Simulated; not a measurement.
```
CELL_PARAMETERS angstrom
      3.21740     0.00000     0.00000
     -1.60870     2.78635     0.00000
      0.00000     0.00000    26.23490
ATOMIC_POSITIONS crystal
  Ga 0.00000 0.00000 0.99992
  N  0.00000 0.00000 0.07511
  Ga 0.66667 0.33333 0.09982
  N  0.66667 0.33333 0.17507
  Ga 0.33333 0.66667 0.19989
  N  0.33333 0.66667 0.27512
  Ga 0.00000 0.00000 0.30000
  N  0.00000 0.00000 0.37517
  Ga 0.33333 0.66667 0.39996
  N  0.33333 0.66667 0.47513
  Ga 0.00000 0.00000 0.49992
  N  0.00000 0.00000 0.57511
  Ga 0.33333 0.66667 0.59983
  N  0.33333 0.66667 0.67506
  Ga 0.66667 0.33333 0.69995
  N  0.66667 0.33333 0.77511
  Ga 0.33333 0.66667 0.79990
  N  0.33333 0.66667 0.87509
  Ga 0.66667 0.33333 0.89980
  N  0.66667 0.33333 0.97504
```

Calculation: PBE (plane waves to 420 eV, PAW). Scalar-relativistic, without spin–orbit coupling; PBE gaps are too small against experiment. Its k-point mesh 9×9×2, Fermi–Dirac width 0.01 eV.

Which polytype is this, and how does it compare with the cubic form?

GaN 10H (hcchhhchhc), stacking ACBABABCBC, hexagonality 60 %, space group P3m1 (a stacking that need not occur in nature); -3.3 meV/atom against 3C, layer spacing over a = 0.8154 (ideal 0.8165).
